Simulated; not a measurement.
Start of a relaxation of PtSe2 on PtSe2 (PtSe2 octahedral (1T); facing atoms over hollows or bridges):

```xyz
6
Lattice="3.7067 0.0000 0.0000 -1.8534 3.2101 0.0000 0.0000 0.0000 26.3400" Properties=species:S:1:pos:R:3 pbc="T T T"
Se     1.8534     1.0700     9.0000
Pt     0.0000     0.0000    10.3100
Se     0.0000     2.1401    11.6200
Se     1.8534     1.0700    14.7200
Pt     0.0000     2.1401    16.0300
Se     0.0000     0.0000    17.3400
```

These are PBE (plane waves to 420 eV, PAW) values and carry that method's errors. No spin–orbit coupling. Its k-point mesh 9×9×1, Fermi–Dirac width 0.01 eV. A dipole correction is on.

Without a dispersion term the force test is met over a range of spacings. Held fixed: the whole cell; free forces relaxed under 0.012 eV/Å.

Q: What does it relax into, and how much energy is released?

A: The energy falls by 0.027 eV, and the end has space group P3m1, which the start had and the run cannot lower; the largest move of an atom within the cell is 0.377 Å (Se1).

```xyz
6
Lattice="3.7067 0.0000 0.0000 -1.8534 3.2101 0.0000 0.0000 0.0000 26.3400" Properties=species:S:1:pos:R:3 pbc="T T T"
Se     1.8534     1.0700     8.6229
Pt     0.0000     0.0000     9.9554
Se     0.0000     2.1401    11.2860
Se     1.8534     1.0700    15.0537
Pt     0.0000     2.1401    16.3849
Se     0.0000     0.0000    17.7171
```
